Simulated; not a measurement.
Input and output of a self-consistent single point for ZrSe (P-6m2, 2 atoms in the cell) (unnamed code)

Level of theory: PBEsol, PAW files made with PBE (plane waves; the unnamed code).

The input file:

Unnamed-code input:
```yaml
# ZrSe
crystal:
  lattice:
    - [3.609431, 0.000000, 0.000000]
    - [-1.804715, 3.125859, 0.000000]
    - [0.000000, 0.000000, 3.661066]
  atoms:
    - { symbol: Zr, position: [0.000000, 0.000000, 0.000000] }
    - { symbol: Se, position: [0.333333, 0.666667, 0.500000] }
kpoints:
  mp_grid: { grid: [7, 7, 6] }
hamiltonian:
  xc: pbesol
  pseudopotentials: { paw: { folder: ./paw }, kind: paw }
scf:
  occupations: { method: fermi_dirac, width: 0.01 Ry }
output:
  forces: true
  eigenvalues: true
  stress: true
```

Output (repeated stretches shortened):

```
WARN the atoms were moved onto the symmetric positions of the space group found under crystal.symmetry.tolerance 1.0e-5 (fractional …
WARN basis.ecutwfc = 420 eV, the default
WARN dft: RAYON_NUM_THREADS=1 ignored (pool sized by the plan → 1); use --threads N
Pseudopotentials: kind: paw
Pseudopotential: Zr, paw, valence charge 12
Pseudopotential: Se, paw, valence charge 16
Crystal: 2 atoms, lattice volume = 41.306 Å³
Basis set: ecut = 420 eV, 793 PW (Γ), exchange–correlation on 50×50×50 points (8 copies of the dense FFT grid, shifted against one another)
Bands: 18, of which v1, the nominal top of the filled ones, is band 14 counted from 1 (13 counted from 0)
Symmetry: 12 space group operations
Space group: P-6m2 (ITA 187), of the structure as read, at distance tolerance 3.5e-5 Å
k-points: 32 of 294 (time reversal used)
PAW frozen core: Zr, regenerated for the run's functional, and the local potential with it
PAW frozen core: Se, regenerated for the run's functional, and the local potential with it
Initial density: superposition of atomic densities (chi_scale 0.1, normalization cell, long waves kept (reshape's long-wave potential 0.00 eV rms))
Initial wavefunctions: pseudopotential atomic-orbital guess
Eigensolver: davidson
Functional: x = pbesol(κ = 0.804, μ = 0.12345679012345678), c = pbesol(β = 0.046)
SCF iter   1: F=—  HF=-9557.161421 eV  |F-HF|=—  |Δ(HF+E_count)|=         —  Δρ=7.30e-2  dr2=4.60e0  ethr=3.10e-3  ⟨swp⟩=5.6  Hψ=2627  notcnv=0
all-band conjugate gradients solve this SCF's bands
preconditioner: auto → none
SCF iter   2: F=—  HF=-9556.533097 eV  |F-HF|=—  |Δ(HF+E_count)|=   6.28e-1  Δρ=5.16e-2  dr2=2.51e0  ethr=3.10e-3  ⟨swp⟩=2.0  Hψ=933  notcnv=0
SCF iter   3: F=—  HF=-9555.813590 eV  |F-HF|=—  |Δ(HF+E_count)|=   7.20e-1  Δρ=9.89e-3  dr2=8.24e-2  ethr=3.10e-3  ⟨swp⟩=3.8  Hψ=1201  notcnv=0
SCF iter   4: F=—  HF=-9555.782110 eV  |F-HF|=—  |Δ(HF+E_count)|=   3.15e-2  Δρ=3.90e-3  dr2=4.65e-3  ethr=2.94e-4  ⟨swp⟩=2.0  Hψ=1361  notcnv=0
SCF iter   5: F=—  HF=-9555.781404 eV  |F-HF|=—  |Δ(HF+E_count)|=   7.06e-4  Δρ=5.39e-4  dr2=2.01e-4  ethr=1.66e-5  ⟨swp⟩=2.9  Hψ=1126  notcnv=0
SCF iter   6: F=—  HF=-9555.781329 eV  |F-HF|=—  |Δ(HF+E_count)|=   7.54e-5  Δρ=9.17e-5  dr2=3.38e-6  ethr=7.17e-7  ⟨swp⟩=2.0  Hψ=846  notcnv=0
SCF iter   7: F=—  HF=-9555.781323 eV  |F-HF|=—  |Δ(HF+E_count)|=   5.48e-6  Δρ=1.61e-5  dr2=3.37e-8  ethr=3.57e-10  ⟨swp⟩=3.6  Hψ=2578  notcnv=0
SCF iter   8: F=-9555.781323 eV  HF=-9555.781323 eV  |F-HF|=2.66e-10  |Δ(HF+E_count)|=   4.48e-8  Δρ=1.48e-6  dr2=6.58e-10  ethr=1.20e-10  ⟨swp⟩=2.2  Hψ=1788  notcnv=0
SCF 1 converged in 8 iterations: F = -9555.781323 eV  dr2 = 6.58e-10
SCF converged after 8 iterations
Free energy (F): -9555.781323 eV
Harris-Foulkes:  -9555.781323 eV  (|F-HF|=2.66e-10)
Internal energy: -9555.751891 eV  (E = F + TS)
E sigma→0 (E₀):  -9555.766607 eV
Entropy (-TS):   -0.029433 eV (-14.716 meV/atom)
Fermi energy:    13.928898 eV
--- Per-component energies (eV) ---
  E_band       = -423.087863
  E_kinetic    = 428.099142
  E_local      = -3019.009518  (includes V_loc(G=0)·N_el)
  E_nonlocal   = -276.763187
  E_hartree    = 1502.004894
  E_xc         = -239.356013
  E_vxc        = -274.297658  (∫ρ·V_xc dr)
  E_paw        = -4996.437767  (= ΣΔE_a)
  E_vpaw       = -285.125668  (= ΣTr[D̂ρ^β])
  E_aug_tail   = -0.000396  (compensation charges beyond the density's cutoff)
  E_ewald      = -2955.463219
  E_core_change = 1.174173  (= ΣΔE_core)
  E_smearing   = -0.029433  (= −TS)
  E_closure    = -0.000000  (closes the sum)
  Σ components = -9555.781323   (vs F -9555.781323, Δ=0.00e0)
--- Forces (eV/Å), atoms counted from 1 ---
  atom   1  Zr     0.00000000    -0.00000000     0.00000000
  atom   2  Se    -0.00000000    -0.00000000     0.00000000
  max |Σ_I F_I| component: 4.16e-17 eV/Å
--- Stress (GPa, compression-positive) ---
       -6.681071      -0.000000       0.000000
       -0.000000      -6.681071       0.000000
        0.000000       0.000000      -7.661677
  P = ⅓ Tr σ = -7.0079 GPa (-70.079 kbar)
  The stress holds the Pulay correction. Without it, at fixed plane waves, as pw.x and ABINIT print it: P = -7.0213 GPa
--- Band table (eV; the first three rows and the last of 32) ---
  k-point 0: bands = ["-35.5973", "-34.9774", "-34.9774", "-34.9754", "-34.9627", "-34.9627", "-13.7257", "-13.5037", "-13.5037", "-1.4240", "10.6865", "10.6865", "10.8710", "11.4584", "15.5213", "15.5634", "15.5634", "16.4643"]
  k-point 1: bands = ["-35.5944", "-34.9775", "-34.9775", "-34.9753", "-34.9627", "-34.9627", "-13.7830", "-13.4992", "-13.4992", "-1.1916", "9.1210", "10.8021", "10.8021", "12.8645", "14.6280", "14.6280", "16.2796", "16.9728"]
  k-point 2: bands = ["-35.5887", "-34.9777", "-34.9777", "-34.9750", "-34.9627", "-34.9627", "-13.8951", "-13.4902", "-13.4902", "-0.6714", "7.3609", "11.0187", "11.0187", "13.9312", "13.9312", "14.4889", "16.3815", "16.3815"]
  k-point 31: bands = ["-35.5705", "-34.9781", "-34.9742", "-34.9688", "-34.9622", "-34.9617", "-13.8517", "-13.6988", "-13.6239", "-0.0956", "7.8441", "8.2471", "9.6037", "13.4627", "16.3302", "16.6075", "17.5174", "17.7650"]
```

The run converged in 8 iterations.

The starting cell comes from a database of computed structures (which also holds hypothetical and non-ambient phases and stackings), without a prior relaxation at this level. Its lattice was rescaled by a random factor within 2.5 % of one. With a pressure of about -7 GPa the cell is away from its equilibrium volume at this level. The unnamed code's pressure includes its estimate of the finite-basis (Pulay) stress.
